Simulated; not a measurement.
The parent structure is P in the black-P type structure (space group Cmce, No. 64; a = 3.302 Å, b = 10.691 Å, c = 4.467 Å; layered, stacked along the Cartesian y axis).

Computed with r2SCAN+rVV10, no spin-orbit coupling, earlier PAW set.

One change was made to it. Results:

```csv
quantity,base,after
density,2.61 g/cm³,7.30 g/cm³
shortest interatomic distance,2.213 Å,3.020 Å
band gap,zero,zero
```

### Question
Name the change that was made.
A) P → Cl
B) P → C
C) P → In

### Answer
C, P → In. For comparison, the density in the other runs: P → Cl gives 2.51 g/cm³; P → C gives 2.26 g/cm³.

Stability against distortions was not tested. As relaxed here, In and Cl are hypothetical phases, not in the database extracts checked. In (to Fmmm), Cl (to Fmmm) and C (to Fmmm) changed shape or symmetry markedly on relaxing and may have left the parent's structure type. Gaps under 0.05 eV, about the width of the smearing, are given as zero. This is not the structure that C has at room temperature and ambient pressure. A zero or small gap of P can be the functional's error rather than a property of the material.
